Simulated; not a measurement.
Start of a relaxation of LaB6 (0 0 1) on germanium (0 0 1) (film strained to the substrate, started from cuts of the bulks and a machine-learned relaxation; slabs Ge12 and La3B14, which can lie off the formulas), prepared with a machine-learned potential:

```
CELL_PARAMETERS angstrom
      4.07294     0.00000    -0.00770
      0.00000     4.07294    -0.03035
     -0.05637     0.45689    29.26098
ATOMIC_POSITIONS crystal
  Ge 0.05107 0.95885 0.07667
  Ge 0.55345 0.94518 0.02751
  Ge 0.50617 0.46648 0.17510
  Ge 0.00959 0.45711 0.12566
  Ge 0.99961 0.95181 0.27421
  Ge 0.49876 0.96380 0.22446
  Ge 0.50078 0.43864 0.37390
  Ge 0.99885 0.44769 0.32400
  Ge 0.02602 0.95764 0.47303
  Ge 0.51815 0.93699 0.42361
  Ge 0.57407 0.55971 0.56994
  Ge 0.07041 0.45787 0.52291
  La 0.13233 0.25617 0.65251
  B  0.63553 0.76822 0.62692
  B  0.64418 0.77231 0.68230
  La 0.15432 0.27789 0.79814
  B  0.64842 0.47436 0.72673
  B  0.64825 0.07349 0.72575
  B  0.94790 0.77353 0.72597
  B  0.34882 0.77355 0.72652
  B  0.65137 0.77505 0.76951
  B  0.65447 0.78016 0.82657
  La 0.14219 0.28923 0.94359
  B  0.65409 0.47929 0.87001
  B  0.65412 0.07859 0.86973
  B  0.95380 0.77925 0.87014
  B  0.35460 0.77922 0.86965
  B  0.65301 0.77726 0.91374
  B  0.64899 0.77435 0.96907
```

All values below come from PBE (plane waves to 420 eV, PAW). Scalar-relativistic, without spin–orbit coupling; the runs are not spin-polarised. Its k-point mesh 8×8×1, Fermi–Dirac width 0.05 eV.

Held fixed: cell quantities a, b, gamma; free forces relaxed under 0.04 eV/Å.

Q: What does it relax into, and how much energy is released?

A: The energy falls by 1.226 eV, and the end has space group Pm.

```
CELL_PARAMETERS angstrom
      4.07294    -0.00006     0.00009
      0.00012     4.07191     0.09630
     -0.00204     1.36013    28.38952
ATOMIC_POSITIONS crystal
  Ge 0.09780 0.11260 0.07043
  Ge 0.59782 0.13880 0.01874
  Ge 0.59760 0.56074 0.17157
  Ge 0.09759 0.58716 0.12067
  Ge 0.09767 0.01049 0.27317
  Ge 0.59765 0.03530 0.22234
  Ge 0.59758 0.45943 0.37479
  Ge 0.09755 0.48503 0.32396
  Ge 0.09744 0.90897 0.47646
  Ge 0.59741 0.93417 0.42555
  Ge 0.59770 0.35838 0.57836
  Ge 0.09764 0.38397 0.52668
  La 0.09778 0.31972 0.65850
  B  0.59758 0.83884 0.61953
  B  0.59767 0.80948 0.67876
  La 0.09782 0.25016 0.79853
  B  0.59776 0.48744 0.72434
  B  0.59775 0.08646 0.72431
  B  0.89836 0.78628 0.72580
  B  0.29716 0.78627 0.72581
  B  0.59780 0.76450 0.76929
  B  0.59777 0.73530 0.82778
  La 0.09778 0.18013 0.93857
  B  0.59777 0.41356 0.87274
  B  0.59777 0.01248 0.87275
  B  0.89835 0.71385 0.87127
  B  0.29717 0.71386 0.87126
  B  0.59772 0.69030 0.91832
  B  0.59788 0.66002 0.97755
```
